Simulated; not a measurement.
Worked example: self-consistent single point of LuH2 (P1, 3 atoms in the cell) in the unnamed code.

Method: PBEsol, PAW files made with PBE (plane waves; the unnamed code).

```
CELL_PARAMETERS angstrom
      0.00000     2.49459     2.49459
      2.49459     0.00000     2.49459
      2.49459     2.49459     0.00000
ATOMIC_POSITIONS crystal
  Lu 0.03306 0.96796 0.99338
  H  0.22654 0.25399 0.24328
  H  0.74041 0.77805 0.76334
```

Reference input (self-consistent single point, DFT, LDA (PW92), plane waves, PAW files made with PBE): kpoints.mp_grid.grid = 8 8 8; hamiltonian.xc = lda; hamiltonian.pseudopotentials = {kind: paw} (the program's default PAW files); scf.occupations.method = gaussian; scf.occupations.width = 0.2 eV. This run's input differs from it in these lines:

Unnamed-code input:
```diff
@@ -13,3 +13,3 @@
 hamiltonian:
-  xc: lda
+  xc: pbesol
   pseudopotentials: { paw: { folder: ./paw }, kind: paw }
```

Output (repeated stretches shortened):

```
SCF iter   1: F=—  HF=-14646.199640 eV  |F-HF|=—  |Δ(HF+E_count)|=         —  Δρ=9.03e-2  dr2=2.09e0  ethr=3.10e-3  ⟨swp⟩=5.1  Hψ=27489  notcnv=0
all-band conjugate gradients solve this SCF's bands
preconditioner: auto → Kerker (q_TF=auto, 2.666 Å⁻¹)
SCF iter   2: F=—  HF=-14645.719123 eV  |F-HF|=—  |Δ(HF+E_count)|=   4.81e-1  Δρ=3.94e-2  dr2=4.67e-1  ethr=3.10e-3  ⟨swp⟩=3.5  Hψ=13817  notcnv=0  defer=57
   [... lines left out ...]
SCF iter   6: F=—  HF=-14645.436094 eV  |F-HF|=—  |Δ(HF+E_count)|=   2.70e-3  Δρ=6.06e-4  dr2=1.43e-4  ethr=1.16e-5  ⟨swp⟩=3.2  Hψ=10534  notcnv=0  defer=56
SCF iter   7: F=—  HF=-14645.436017 eV  |F-HF|=—  |Δ(HF+E_count)|=   7.70e-5  Δρ=2.17e-4  dr2=1.83e-5  ethr=5.28e-7  ⟨swp⟩=3.1  Hψ=13282  notcnv=0  defer=56
SCF iter   8: F=—  HF=-14645.436013 eV  |F-HF|=—  |Δ(HF+E_count)|=   4.06e-6  Δρ=6.07e-5  dr2=1.27e-6  ethr=6.76e-8  ⟨swp⟩=2.2  Hψ=7670  notcnv=0  defer=56
SCF iter   9: F=-14645.436013 eV  HF=-14645.436013 eV  |F-HF|=7.61e-8  |Δ(HF+E_count)|=   7.43e-8  Δρ=1.49e-5  dr2=4.65e-8  ethr=3.70e-10  ⟨swp⟩=9.9  Hψ=39291  notcnv=0
SCF 1 converged in 9 iterations: F = -14645.436013 eV  dr2 = 4.65e-8
Free energy (F): -14645.436013 eV
Internal energy: -14645.419579 eV  (E = F + TS)
E sigma→0 (E₀):  -14645.427796 eV
Entropy (-TS):   -0.016433 eV (-5.478 meV/atom)
Fermi energy:    13.492485 eV
--- Forces (eV/Å), atoms counted from 1 ---
  atom   1  Lu     0.90804468    -0.56717390    -0.00682156
  atom   2  H     -0.15873615     0.51864800     0.12061699
  atom   3  H     -0.74923849     0.04848240    -0.11379579
--- Stress (GPa, compression-positive) ---
       -0.987846       0.431748       1.655314
        0.431748      -0.472250       2.183447
        1.655314       2.183446      -0.050636
  P = ⅓ Tr σ = -0.5036 GPa (-5.036 kbar)
  The stress holds the Pulay correction. Without it, at fixed plane waves, as pw.x and ABINIT print it: P = -0.6539 GPa
```

The run converged in 9 iterations. Against the reference run the pressure goes from -3.32 to -0.50 GPa and the largest force goes from 1.043 to 1.071 eV/Å.

The starting cell comes from a database of computed structures (which also holds hypothetical and non-ambient phases and stackings), without a prior relaxation at this level. Its atoms were displaced at random from the sites of space group no. 225. Forces in this geometry exceed 1 eV/Å. The unnamed code's pressure includes its estimate of the finite-basis (Pulay) stress.
